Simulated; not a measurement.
Start from SrTiO$_{3}$ in the cubic perovskite structure (space group Pm-3m, No. 221; a = 3.9365 Å). Axes: x, y, z lie along the cube axes.

Method: PBE/PAW, spin-orbit coupling left out, earlier PAW set.

Strains are applied to the cell and any free atomic positions relax; under biaxial strain the out-of-plane vector relaxes too.

One change was made to it. Results:

```csv
quantity,base,after
band gap,1.85 eV,1.72 eV
energy relative to the base (free energy F),0 meV/atom,+16 meV/atom
```

Problem. Name the change that was made.
A) strain tensor (xx, yy, zz, yz, xz, xy) = (+1.34, −1.70, +0.83, +0.64, −0.08, −0.89) %
B) uniaxial strain ε_yy = +3.01 %
C) biaxial strain +2.56 %, plane normal [001], relaxed out of plane
D) isotropic strain −5.78 %

Solution. C, biaxial strain +2.56 %, plane normal [001], relaxed out of plane. For comparison, the energy relative to the base in the other runs: strain tensor (xx, yy, zz, yz, xz, xy) = (+1.34, −1.70, +0.83, +0.64, −0.08, −0.89) % gives +6.5 meV/atom; isotropic strain −5.78 % gives +0.239 eV/atom; uniaxial strain ε_yy = +3.01 % gives +9.7 meV/atom.

No phonon test of stability was made. The final runs are not spin-polarised. Many cubic perovskites are stable only at high temperature; tilts and polar distortions were not tested.
